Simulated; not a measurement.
# SiO2: response to strain

The reference is SiO$_{2}$ in the rutile structure (space group P4_2/mnm, No. 136).

```xyz
6
Lattice="4.1945 0.0000 0.0000 0.0000 4.1945 0.0000 0.0000 0.0000 2.6785" Properties=species:S:1:pos:R:3 pbc="T T T"
Si     0.0000     0.0000     0.0000
Si     2.0973     2.0973     1.3392
O      1.2838     1.2838     0.0000
O      3.3810     0.8135     1.3392
O      0.8135     3.3810     1.3392
O      2.9107     2.9107     0.0000
```

Cartesian axes are those of the cell as printed.

Strains are applied to the cell and any free atomic positions relax; under biaxial strain the out-of-plane vector relaxes too.

Level of theory: PBEsol (plane waves to 420 eV, PAW, spin-orbit coupling left out).

| change | electron mass | band gap | hole mass |
|---|---|---|---|
| base | 0.37 mₑ along c, 0.47 mₑ across (at Γ) | 5.35 eV | 1.8 mₑ along c, 1.1 mₑ across (at Γ) |
| biaxial strain +0.60 %, plane normal [001], relaxed out of plane | 0.37 mₑ out of plane, 0.46 mₑ in plane (at Γ) | 5.26 eV | 1.9 mₑ out of plane, 1.1 mₑ in plane (at Γ) |
| biaxial strain +1.20 %, plane normal [001], relaxed out of plane | 0.37 mₑ out of plane, 0.46 mₑ in plane (at Γ) | ___ | ___ |
| biaxial strain +1.80 %, plane normal [001], relaxed out of plane | 0.38 mₑ out of plane, 0.45 mₑ in plane (at Γ) | 5.08 eV | 2.2 mₑ out of plane, 1.1 mₑ in plane (at Γ) |
| biaxial strain +2.40 %, plane normal [001], relaxed out of plane | 0.38 mₑ out of plane, 0.44 mₑ in plane (at Γ) | 5.00 eV | – |
| biaxial strain +3.00 %, plane normal [001], relaxed out of plane | 0.38 mₑ out of plane, 0.43 mₑ in plane (at Γ) | 4.92 eV | 2.6 mₑ out of plane, 1.1 mₑ in plane (at Γ) |

Question: Fill in the withheld entries from the trend.

Answer: 
- biaxial strain +1.20 %, plane normal [001], relaxed out of plane, band gap: 5.17 eV
- biaxial strain +1.20 %, plane normal [001], relaxed out of plane, hole mass: 2.0 mₑ out of plane, 1.1 mₑ in plane (at Γ)

Masses are band curvatures over ±0.01 Å⁻¹ around the edge. Semilocal Kohn–Sham gaps tend to fall short of experiment. No phonon test of stability was made.

The program is a code for electronic structure.
